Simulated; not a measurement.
## Response to strain in PtS

The reference is PtS (space group P4_2/mmc, No. 131; a = 3.4751 Å, c = 6.0673 Å). Axes: x, y, z lie along a, b, c of the conventional cell.

Strains are applied to the cell and any free atomic positions relax.

Method: PBEsol (plane waves to 420 eV, PAW, spin-orbit coupling left out).

Notes on the quantities. energy relative to the base: free energy F.

```tsv
change	largest internal atomic displacement	energy relative to the base	volume per atom
base	–	0 meV/atom	18.32 Å³
tensor shear ε_xz = +1.00 %	0.027 Å	+0.7 meV/atom	18.32 Å³
tensor shear ε_xz = +1.33 %	0.035 Å	+1.2 meV/atom	18.31 Å³
tensor shear ε_xz = +0.33 %	–	+0.1 meV/atom	18.32 Å³
tensor shear ε_xz = +2.00 %	0.053 Å	+2.6 meV/atom	18.31 Å³
tensor shear ε_xz = +0.67 %	0.018 Å	+0.3 meV/atom	18.32 Å³
tensor shear ε_xz = +1.67 %	0.044 Å	+1.8 meV/atom	18.31 Å³
```

Stability against distortions was not tested.

The program is a quantum-chemistry and plane-wave code.
